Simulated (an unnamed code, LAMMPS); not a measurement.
Nanocrystalline Si, 2 randomly turned grains in a cube of 3.28 nm, 1686 atoms. Cell 32.56 × 32.56 × 32.56 Å, Si1686, 1686 atoms. Prepared with modified Tersoff potential of Kumagai et al. (Si.tersoff.mod) (LAMMPS): 60 ps at 1200 K and cooling over 30 ps at zero pressure, scaled to the PBE lattice parameter, minimised. 

Basis: localised support functions (accuracy medium) on a full density matrix. k-points: zone centre alone; occupations: Fermi-Dirac, 0.030 eV; spin polarisation not allowed. Scalar-relativistic, no spin-orbit coupling.

The relaxation was stopped after a set number of steps, with force components up to 0.226 eV/Å left.

What energy, gap and bonding does PBE, support functions at accuracy medium on the grid of 420 eV (unnamed code) give?


- energy over the perfect crystal(s), per atom = 0.116 eV/atom
- electronic character of the cell = no gap resolved at this smearing
- coordination (neighbours within 2.812 Å) = 0.7 % 3-fold, 95.9 % 4-fold, 3.2 % 5-fold, 0.2 % 6-fold
- Si-Si bonds, mean ± spread = 2.380 ± 0.057 Å
- bond angles, mean ± spread = 109.0° ± 9.8°
- pressure = -0.02 GPa
